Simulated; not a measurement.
# Response to strain in BP

Consider BP in the zinc blende structure (space group F-43m, No. 216; a = 4.5202 Å).

Strains are applied to the cell and any free atomic positions relax.

Calculations: PBEsol, without spin-orbit coupling.

Notes on the quantities. energy relative to the base: free energy F.

```csv
case,energy relative to the base,width of the top valence band,electron mass,shortest interatomic distance
base,0 meV/atom,5.60 eV,"1.3 mₑ along k, 0.22 mₑ across (off the special points)",1.957 Å
isotropic strain −3.00 %,+54 meV/atom,___,"1.4 mₑ along k, 0.22 mₑ across (off the special points)",1.899 Å
isotropic strain −2.50 %,___,6.05 eV,"1.4 mₑ along k, 0.22 mₑ across (off the special points)",1.908 Å
isotropic strain −1.50 %,___,5.87 eV,"1.4 mₑ along k, 0.22 mₑ across (off the special points)",1.928 Å
isotropic strain −1.00 %,+5.6 meV/atom,5.78 eV,"1.4 mₑ along k, 0.22 mₑ across (off the special points)",1.938 Å
isotropic strain −0.50 %,+1.4 meV/atom,5.69 eV,"1.3 mₑ along k, 0.22 mₑ across (off the special points)",1.948 Å
isotropic strain +0.50 %,+1.4 meV/atom,5.51 eV,"1.3 mₑ along k, 0.22 mₑ across (off the special points)",1.967 Å
isotropic strain +1.00 %,+5.4 meV/atom,5.43 eV,"1.2 mₑ along k, 0.22 mₑ across (off the special points)",1.977 Å
isotropic strain +1.50 %,+12 meV/atom,5.34 eV,"1.2 mₑ along k, 0.22 mₑ across (off the special points)",1.987 Å
isotropic strain +3.00 %,___,5.10 eV,"1.2 mₑ along k, 0.23 mₑ across (off the special points)",2.016 Å
```

**Question.** Fill in the withheld entries from the trend.

**Answer.** 
- isotropic strain −3.00 %, width of the top valence band: 6.15 eV
- isotropic strain −2.50 %, energy relative to the base: +37 meV/atom
- isotropic strain −1.50 %, energy relative to the base: +13 meV/atom
- isotropic strain +3.00 %, energy relative to the base: +46 meV/atom

The levels and masses belong to the bands next to the band gap. Effective masses come from finite differences of ±0.01 Å⁻¹. Along k means along the line from Γ to the band edge. No phonon test of stability was made.
